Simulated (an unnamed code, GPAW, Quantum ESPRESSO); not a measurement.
One structure in several programs: LiZn₂CrO₄ (I4/mmm, 8 atoms in the cell)

Self-consistent single point, at a second geometry (lattice scaled by 0.98). First geometry:

```xyz
8
Lattice="-2.0873 2.0873 4.4368 2.0873 -2.0873 4.4368 2.0873 2.0873 -4.4368" Properties=species:S:1:pos:R:3 pbc="T T T"
Li     0.0000     0.0000     0.0000
Zn     2.0873     0.0000     2.2184
Zn     0.0000     2.0873     2.2184
Cr     0.0000     0.0000     4.4368
O      2.0873     0.0000     0.0000
O      0.0000     2.0873     0.0000
O      0.0000     0.0000     2.4292
O      0.0000     0.0000     6.4443
```
Moments meant for the start (each program seeds them in its own way; μB, in the order of the atoms Li Zn Zn Cr O O O O): 0.0 0.0 0.0 3.0 0.0 0.0 0.0 0.0.

Shared settings, as the unnamed code writes them: kpoints.mp_grid.grid = 5 5 5; scf.occupations.method = fermi_dirac; scf.occupations.width = 0.0007 Ry. Potentials and cutoffs stand in the table.

```csv
code,model,ΔF from the first geometry (meV/atom),pressure (GPa),largest force (eV/Å),gap on the mesh (eV),size of the net moment (μB/cell),cutoff
Quantum ESPRESSO,"PBEsol, PseudoDojo standard norm-conserving (PBESOL) pseudopotentials",-14.7,1.38,0.052,0.157,3.0,95 Ry
unnamed code,"PBEsol, PAW files made with PBE",-12.7,1.45,0.055,–,3.0,default
GPAW,"PBEsol, GPAW PAW datasets PBEsol (made by gpaw-setup)",-9.0,–,0.250,0.096,3.0,950 eV
```

For the unnamed code (by 0.5 GPa) the energy change implies a higher mean pressure, against the two pressures, than for the other programs: a sign of finite-basis (Pulay) stress.

A dash marks a value that a program does not give, or that is left out as unsure.

No gap is tabulated for the unnamed code: it is not read from that output, or partly filled or unconverged empty levels leave it unsure.

Gaps are read on the mesh.

On the unnamed code's run: with one magnetic atom in the cell only a parallel order is possible.

The spread over the programs that give each value: ΔF from the first geometry within 5.7 meV/atom; pressure within 0.07 GPa; largest force within 0.198 eV/Å; gap on the mesh within 0.061 eV. The net moment is the same in all three.

The unnamed code's pressure is given at a fixed set of plane waves, as the other plane-wave codes print theirs; with its correction for the finite basis it is 2.01 GPa (the shift of 0.56 GPa shows how far the cutoff is from converged). The pressure of GPAW is left out: its cutoff lies under the one at which its stress was checked. In the force vectors, GPAW (by 0.195) lies more than 0.08 eV/Å from the median of the plane-wave programs.

The starting cell comes from a database of computed structures (which also holds hypothetical and non-ambient phases and stackings), without a prior relaxation at this level. For this run, on top of that: lattice scaled by 0.98.

Left out of this page: SIESTA (unsound by tests on forces, stress, charge or solver warnings).

Keys are those of the unnamed code.
